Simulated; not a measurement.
# Li on the (111) surface of silicon (2x1 π-bonded chains, buckling started the other way; a constructed slab, bottom: 2 H on 2 bottom sites), one in a cell of 52 Å², started at the site 'over Si at depth 1.3 Å #2'

The numbers are results of PBE (plane waves to 420 eV, PAW), not measurements.

Slab: 37 atoms, 12.2 Å thick at the start with caps and adatoms under the adsorbate (thin: gaps and levels are the slab's own); k 3x3x1, smearing 0.01 eV, dipole-corrected; 20 atoms held, the rest relaxed; symmetry of the start imposed; spin-polarised, ending with about 0.3 μB a cell, a value that depends on the mesh; orders that need a larger cell were not tried, no spin-orbit, no U, no dispersion correction. The slab shows no gap over 0.04 eV on its mesh. At the end it is bonded to 5 Si. In PBE it is, or lies within 0.03 eV of, the lowest of the starts that converged.

adsorption energy against an atom of bcc Li: -0.47 eV
change of the step from the bottom to the top vacuum level, against the clean slab: -0.78 eV
energy released by relaxation: 0.54 eV
height of the binding atom over the mean of the host atoms within 0.3 Å of the top one: 0.692 bohr
nearest host atoms of the binding atom: Si at 2.62 Å, Si at 2.74 Å, Si at 2.74 Å
largest move of a host atom: 0.22 Å
caution: the clean host was not checked against rearrangement in a larger or rattled cell
note: in the relaxation the adsorbate left its starting site by 2.2 Å
cost: around 40 core-minutes (rough)

A negative adsorption energy means that the adsorbate is more stable on the surface than in its reference.
